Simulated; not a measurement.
Strongest site found for several adsorbates on wurtzite GaN (0001) (2x2 N adatom at H3).

Host crystal: wurtzite GaN, with a band gap (PBE, scalar-relativistic without spin-orbit coupling).

Computed with PBE (plane waves to 420 eV, PAW).

Counted are starts at which the adsorbate stayed whole and on top. Thin slabs; no dispersion, zero-point or thermal terms; negative values mean more stable than the listed reference. Against a bulk metal, a positive value doesn't mean that a free atom wouldn't bind.

```json
[
 {"adsorbate, area an adsorbate": "OH, 36 Å²", "reference": "H2O(g) − ½ H2(g)", "bonded to": "Ga", "E_ads (eV)": "-0.35", "shortest bond to the host (Å)": "1.84"},
 {"adsorbate, area an adsorbate": "Al, 36 Å²", "reference": "an atom of fcc Al", "bonded to": "N", "E_ads (eV)": "0.00", "shortest bond to the host (Å)": "1.82"},
 {"adsorbate, area an adsorbate": "NH3, 36 Å²", "reference": "NH3(g)", "bonded to": "Ga", "E_ads (eV)": "___", "shortest bond to the host (Å)": "2.13"},
 {"adsorbate, area an adsorbate": "Ag, 36 Å²", "reference": "an atom of fcc Ag", "bonded to": "N", "E_ads (eV)": "___", "shortest bond to the host (Å)": "2.08"},
 {"adsorbate, area an adsorbate": "SiH3, 36 Å²", "reference": "SiH4(g) − ½ H2(g)", "bonded to": "N", "E_ads (eV)": "___", "shortest bond to the host (Å)": "___"},
 {"adsorbate, area an adsorbate": "Au, 36 Å²", "reference": "an atom of fcc Au", "bonded to": "Ga", "E_ads (eV)": "0.76", "shortest bond to the host (Å)": "2.41"}
]
```

Problem. Complete the blanks.

Solution. 
- NH3, 36 Å², E_ads (eV): -1.33
- Ag, 36 Å², E_ads (eV): 1.08
- SiH3, 36 Å², E_ads (eV): -1.75
- SiH3, 36 Å², shortest bond to the host (Å): 1.75
